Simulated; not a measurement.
Cubic perovskite CsSnI3 (cubic high-temperature phase): PBE at its full settings (plane-wave cutoff 520 eV, 6×6×6 k mesh, Fermi–Dirac smearing 0.01 eV, scalar-relativistic PAW data made under PBE) and at cheaper ones, in a cell of 5 atoms with Γ-centred meshes.

```tsv
level and setting	lattice constant a (Å)	bulk modulus (GPa)
PBE	6.286	15.4
PBE (Γ point alone)	6.202	21.7
PBE (2×2×2 k mesh)	6.450	14.0
PBE (4×4×4 k mesh)	6.304	15.4
PBE (6×6×6 k mesh)	6.286	15.4
PBE (Fermi-Dirac smearing of 0.3 eV)	6.283	15.0
```

Largest shifts from the full settings: lattice constant a +2.61 % (PBE (2×2×2 k mesh)); bulk modulus +41 % (PBE (Γ point alone)).

Caveats: the relaxation could not lower the start's symmetry, so the cell can be a saddle point above a distorted one (PBE, PBE (Γ point alone), PBE (2×2×2 k mesh), PBE (4×4×4 k mesh), PBE (6×6×6 k mesh), PBE (Fermi-Dirac smearing of 0.3 eV)). The program's density-functional and Hartree–Fock values are scalar-relativistic unless marked +SOC, with PAW data made under PBE.

Run with cheap settings on purpose, which may leave them unconverged: PBE (2×2×2 k mesh), PBE (4×4×4 k mesh), PBE (Fermi-Dirac smearing of 0.3 eV), PBE (Γ point alone). The row PBE (6×6×6 k mesh) repeats the full settings.

The program is a quantum-chemistry and plane-wave code.
